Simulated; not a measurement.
MgO2H2 (P-3m1, No. 164), treated with PBE-D3(BJ) (PAW).

Settings: plane-wave cutoff 520 eV, 12×12×8 k mesh (along the axes of the cell as run), Fermi–Dirac smearing 0.01 eV, scalar-relativistic PAW data made under PBE.

Cell (relaxed at this level):

MgH$_{2}$O$_{2}$ has the trigonal space group P-3m1 (No. 164), Pearson symbol hP5. Cell: a = b = 3.159 Å, c = 4.610 Å, α = β = 90.00°, γ = 120.00°. Mg on 1a sees 6 O at 2.100 Å (octahedral). H on 2d has 1 O at 0.969 Å. O on 2d sees 1 H at 0.969 Å and 3 Mg at 2.100 Å (tetrahedral). (Neighbours: up to the widest gap in distance over summed covalent radii, below 1.35, at either atom; cation-cation and far metal-metal contacts left out.)

Problem. What does this level give for the bulk modulus B0, band gap and pressure derivative B′ of the bulk modulus?

Solution. 
- bulk modulus B0 = 49.8 GPa
- band gap = 4.51 eV (direct)
- pressure derivative B′ of the bulk modulus = 8.0

Note: the bulk modulus comes from volumes at which shape and atoms were relaxed.

The computed numbers hold no vibrational or temperature effects.

The result took very roughly 4 core-minutes.

The program is a quantum-chemistry and plane-wave code.
